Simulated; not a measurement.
Defect calculation: Cr on the Al site in corundum

The numbers are results of PBE, PAW (plane waves to 420 eV), not measurements. The supercell holds 120 host sites (2×2×1 repeats of the unit cell), with a 2×2×2 Γ-centred k-point sampling for the final energies. Site at the start: the Al site. Energies of charged states are corrected for periodic images (point charge plus alignment at distant sites). Dielectric constants: PBE linear response of the host. Host gap at this level: 5.85 eV. These values are not converged in cell size to better than tenths of an eV. The semilocal functional narrows the gap, so deep levels can fall outside it. Spin–orbit coupling is left out, and no Hubbard U is applied to the open shells. Each state is the lowest found from its start.

Formation energies E_f are given with the Fermi level at the valence-band maximum. Chemical conditions: O-rich (Δμ(Al) = -7.45 eV, Δμ(Cr) = -5.71 eV, bounded by CrO2 (P4_2/mnm); only phases computed here count, gases as isolated molecules at 0 K). Reference phases: Al: fcc Al, Cr: bcc Cr, antiferromagnetic.

```tsv
charge	moment (μB)	point group	largest move off a lattice site (Å)	image correction with alignment (eV)	E_f, O-rich (eV)	above the lowest spin state (eV)
+1	2.0	C3	0.06	0.26	-0.14	0.00
+1†	not spin-polarised	–	0.06	0.26	–	1.10
0	3.0	C3	0.07	0.00	1.10	0.00
0	3.0	C3	0.07	0.00	1.10	0.00
−1	4.0	C1	0.25	0.09	6.16	0.00
−1†	not spin-polarised	–	0.12	0.10	–	1.32
```

† A higher spin state that isn't settled.

Point groups are those of the whole cell at tolerances of 0.03 and 0.1 Å ("near" where only the looser one holds); none is given for unsettled states.

Starting moments that weren't kept: charge 0 began with 1 μB and ended with 3.0.

Transition levels above the valence-band maximum: ε(+1/0) = 1.24 eV; ε(0/−1) = 5.06 eV. On the lower envelope of the bound states, inside the gap: (+1/0) at 1.24 eV; (0/−1) at 5.06 eV.

Flagged in the runs: a host whose relaxation on this sampling wasn't shown to rest.

All states together cost around 6 core-hours (rough).
